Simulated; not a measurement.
The parent structure is BaTiO$_{3}$ (space group P4mm, No. 99; a = 3.9722 Å, c = 4.1130 Å).

Calculations: unnamed code, r2SCAN, PAW, cutoff 500 eV, no SOC.

Base values:

```
Quantity            Value
---------------  --------
Band gap          2.23 eV
Volume per atom  12.98 Å³
```

One thing is altered: a hydrostatic pressure of 18 GPa.

Q: How does this affect the gap character?

A: The gap goes from indirect (valence band maximum at A, conduction band minimum at Γ) to almost direct: the conduction band minimum stays at Γ, and the valence band tops at R and Γ are level to about 2 meV.

Q: What happens to the band gap?

A: The band gap goes up by 0.15 eV, from 2.23 eV to 2.38 eV.

Q: What happens to the volume per atom?

A: The volume per atom drops by 1.25 Å³, from 12.98 Å³ to 11.73 Å³.

Load acts through the strain it causes; cell and atoms are relaxed under it. No phonon test of stability was made. No other phases were tried under pressure. The final runs are not spin-polarised. Between 9 GPa and 18 GPa the structure turns from tetragonal (P4mm) to cubic (Pm-3m), so the changes above include the loss of the polar distortion. k-point labels follow each cell's own Brillouin zone.
